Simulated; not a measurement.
Starting structure for C on the 1x1 (111) surface of fcc Pt, one in a 2x2 cell, started at the site 'bridge Pt-Pt (span 2.8 Å)'.

```yaml
crystal:
  lattice:
    - [5.61443, 0.00000, 0.00000]
    - [-2.80721, 4.86224, 0.00000]
    - [0.00000, 0.00000, 26.00000]
  atoms:
    - { symbol: Pt, position: [0.16667, 0.33333, 0.36788] }
    - { symbol: Pt, position: [0.16667, 0.83333, 0.36788] }
    - { symbol: Pt, position: [0.66667, 0.33333, 0.36788] }
    - { symbol: Pt, position: [0.66667, 0.83333, 0.36788] }
    - { symbol: Pt, position: [0.33333, 0.16667, 0.45641] }
    - { symbol: Pt, position: [0.33333, 0.66667, 0.45641] }
    - { symbol: Pt, position: [0.83333, 0.16667, 0.45641] }
    - { symbol: Pt, position: [0.83333, 0.66667, 0.45641] }
    - { symbol: Pt, position: [0.00000, 0.00000, 0.54359] }
    - { symbol: Pt, position: [0.00000, 0.50000, 0.54359] }
    - { symbol: Pt, position: [0.50000, 0.00000, 0.54359] }
    - { symbol: Pt, position: [0.50000, 0.50000, 0.54359] }
    - { symbol: Pt, position: [0.16667, 0.33333, 0.63212] }
    - { symbol: Pt, position: [0.16667, 0.83333, 0.63212] }
    - { symbol: Pt, position: [0.66667, 0.33333, 0.63212] }
    - { symbol: Pt, position: [0.66667, 0.83333, 0.63212] }
    - { symbol: C, position: [0.16667, 0.08333, 0.69596] }
```

Calculation: PBE (plane waves to 420 eV, PAW).

Slab: 17 atoms, 6.9 Å thick at the start under the adsorbate (thin: gaps and levels are the slab's own); k 6x6x1, smearing 0.1 eV, dipole-corrected; 8 atoms held, the rest relaxed; held to the start's symmetry, so lower structures may exist; no spin, no spin-orbit, no U, no dispersion correction. Held atoms (counted from 1): 1, 2, 3, 4, 5, 6, 7, 8.

Problem. Which atoms move most when this structure relaxes, how far, and what energy is gained?

Solution. the energy falls by 2.06 eV. At the end it is bonded to 3 Pt. In PBE it is, or lies within 0.03 eV of, the lowest of the starts that converged. Moves over a fifth of the largest (Å, atoms counted from 1):

| atom | Δx | Δy | Δz |
|---|---|---|---|
| C17 | 0.70 | 0.40 | -0.61 |

Path of the relaxation:

```csv
step,E − E_final (eV),largest force component (eV/Å)
1,2.057,4.170
2,1.067,2.304
3,0.912,1.508
4,0.820,0.332
6,0.462,0.950
7,0.073,0.705
8,0.001,0.101
9,0.000,0.020
```
